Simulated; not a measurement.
## bcc W: the defect W vacancy + Zr on the W site

Level of theory: PBE, PAW (plane waves to 420 eV). Cell and caveats: 54-site cell; 4×4×4 shifted k-points; start: the W site; W 2.76 Å away; no spin–orbit coupling; not converged in cell size; the relaxation kept the symmetry of the starting site; relaxed from one start, so a lower configuration may exist.

Neighbours after relaxation, in Å: of the emptied site: Zr 2.57 (the nearest), then W atoms from 2.72 on; of the Zr atom: W 2.77, W 2.77, W 2.77, W 2.84, W 2.84, W 2.84, W 2.96.

Formation energies E_f are those of the neutral cell. Chemical conditions: impurity bounded by its compound with the host (Δμ(W) = 0.00 eV, Δμ(Zr) = -0.44 eV, bounded by ZrW2 (Fd-3m); only phases computed here count, gases as isolated molecules at 0 K). Reference phases: W: bcc W, Zr: hcp Zr.

The name describes the start; the neighbours show where the atoms ended.

```csv
charge,moment (μB),point group,largest move off a lattice site (Å),"E_f, impurity bounded by its compound with the host (eV)"
0,not spin-polarised,C3v,0.19,3.41
```

Point groups are those of the whole cell at tolerances of 0.03 and 0.1 Å ("near" where only the looser one holds); none is given for unsettled states.

All states together cost around 40 core-minutes (rough).
